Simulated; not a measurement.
Unnamed-code run on B4O12Sc3La (R32, 20 atoms in the cell): self-consistent single point.

Level of theory: LDA (PW92), default PAW files made with PBE (plane waves; the unnamed code).

```yaml
crystal:
  lattice:
    - [4.99591, 2.88439, 2.70919]
    - [-4.99591, 2.88439, 2.70919]
    - [0.00000, -5.76878, 2.70919]
  atoms:
    - { symbol: B, position: [0.50000, 0.04868, 0.95132] }
    - { symbol: B, position: [0.95132, 0.50000, 0.04868] }
    - { symbol: B, position: [0.04868, 0.95132, 0.50000] }
    - { symbol: O, position: [0.50000, 0.91198, 0.08802] }
    - { symbol: O, position: [0.08802, 0.50000, 0.91198] }
    - { symbol: O, position: [0.91198, 0.08802, 0.50000] }
    - { symbol: Sc, position: [0.45127, 0.54873, 0.00000] }
    - { symbol: Sc, position: [0.00000, 0.45127, 0.54873] }
    - { symbol: Sc, position: [0.54873, 0.00000, 0.45127] }
    - { symbol: O, position: [0.63990, 0.50000, 0.36010] }
    - { symbol: O, position: [0.36010, 0.63990, 0.50000] }
    - { symbol: O, position: [0.50000, 0.36010, 0.63990] }
    - { symbol: O, position: [0.62240, 0.02747, 0.79550] }
    - { symbol: O, position: [0.79550, 0.62240, 0.02747] }
    - { symbol: O, position: [0.02747, 0.79550, 0.62240] }
    - { symbol: O, position: [0.20450, 0.97253, 0.37760] }
    - { symbol: O, position: [0.97253, 0.37760, 0.20450] }
    - { symbol: O, position: [0.37760, 0.20450, 0.97253] }
    - { symbol: La, position: [0.00000, 0.00000, 0.00000] }
    - { symbol: B, position: [0.50000, 0.50000, 0.50000] }
```

Reference input (self-consistent single point, DFT, LDA (PW92), plane waves, default PAW files made with PBE): basis.ecutwfc = 420 eV; kpoints.mp_grid.grid = 3 3 3; hamiltonian.xc = lda; hamiltonian.pseudopotentials = {kind: paw} (the program's default PAW files); scf.occupations.method = gaussian; scf.occupations.width = 0.05 eV. This run's input differs from it in these lines:

Unnamed-code input:
```diff
@@ -27,3 +27,3 @@
 basis:
-  ecutwfc: 420.0 eV
+  ecutwfc: 485.0 eV
 kpoints:
```

Log, with long lists cut:

```
SCF iter   1: F=—  HF=-19632.148827 eV  |F-HF|=—  |Δ(HF+E_count)|=         —  Δρ=1.59e-2  dr2=5.82e-1  ethr=1.77e-3  ⟨swp⟩=6.8  Hψ=2129  notcnv=0
all-band conjugate gradients solve this SCF's bands
preconditioner: auto → Resta (q_TF=auto, 2.467 Å⁻¹)
SCF iter   2: F=—  HF=-19632.024329 eV  |F-HF|=—  |Δ(HF+E_count)|=   1.24e-1  Δρ=4.61e-3  dr2=5.22e-2  ethr=4.55e-4  ⟨swp⟩=2.3  Hψ=826  notcnv=0  defer=67
   [... lines left out ...]
SCF iter   5: F=—  HF=-19632.011752 eV  |F-HF|=—  |Δ(HF+E_count)|=   8.73e-6  Δρ=1.27e-4  dr2=3.16e-5  ethr=2.03e-7  ⟨swp⟩=2.0  Hψ=728  notcnv=0  defer=87
SCF iter   6: F=—  HF=-19632.011631 eV  |F-HF|=—  |Δ(HF+E_count)|=   1.21e-4  Δρ=3.41e-5  dr2=2.36e-6  ethr=2.47e-8  ⟨swp⟩=2.5  Hψ=856  notcnv=0  defer=89
SCF iter   7: F=—  HF=-19632.011631 eV  |F-HF|=—  |Δ(HF+E_count)|=   2.35e-8  Δρ=1.72e-5  dr2=6.58e-7  ethr=1.85e-9  ⟨swp⟩=2.0  Hψ=751  notcnv=0  defer=89
SCF iter   8: F=-19632.011631 eV  HF=-19632.011631 eV  |F-HF|=6.49e-9  |Δ(HF+E_count)|=   1.14e-7  Δρ=2.63e-6  dr2=2.26e-8  ethr=7.81e-11  ⟨swp⟩=10.0  Hψ=2663  notcnv=0
SCF 1 converged in 8 iterations: F = -19632.011631 eV  dr2 = 2.26e-8
Free energy (F): -19632.011631 eV
Internal energy: -19632.011631 eV  (E = F + TS)
E sigma→0 (E₀):  -19632.011631 eV
Fermi energy:    7.741296 eV
--- Forces (eV/Å), atoms counted from 1 ---
  atom   1  B     -1.09588498     1.89812846    -0.00000000
  atom   2  B     -1.09588498    -1.89812846    -0.00000000
  atom   3  B      2.19176995     0.00000000     0.00000000
  atom   4  O      0.90843441    -1.57345455     0.00000000
  atom   5  O      0.90843441     1.57345455     0.00000000
  atom   6  O     -1.81686882     0.00000000    -0.00000000
  atom   7  Sc     3.09365907     0.00000000     0.00000000
  atom   8  Sc    -1.54682954     2.67918735    -0.00000000
  atom   9  Sc    -1.54682954    -2.67918735    -0.00000000
   [... lines left out ...]
  atom  20  B     -0.00000000     0.00000000     0.00000000
--- Stress (GPa, compression-positive) ---
      -19.213955       0.000000      -0.000000
        0.000000     -19.213955      -0.000000
       -0.000000      -0.000000      -6.135070
  P = ⅓ Tr σ = -14.8543 GPa (-148.543 kbar)
  The stress holds the Pulay correction. Without it, at fixed plane waves, as pw.x and ABINIT print it: P = -14.9078 GPa
```

The run converged in 8 iterations. Against the reference run the free energy drops by 5.1 meV/atom, the pressure hardly changes (-14.88 to -14.85 GPa), the largest force hardly changes (3.093 to 3.094 eV/Å) and the gap on the mesh stays at 2.358 eV.

The starting cell comes from a database of published, mostly measured structures (it also holds non-ambient and calculated ones), without a prior relaxation at this level. Its lattice was rescaled by a random factor within 2.5 % of one. Forces in this geometry exceed 1 eV/Å. The unnamed code's pressure includes its estimate of the finite-basis (Pulay) stress.
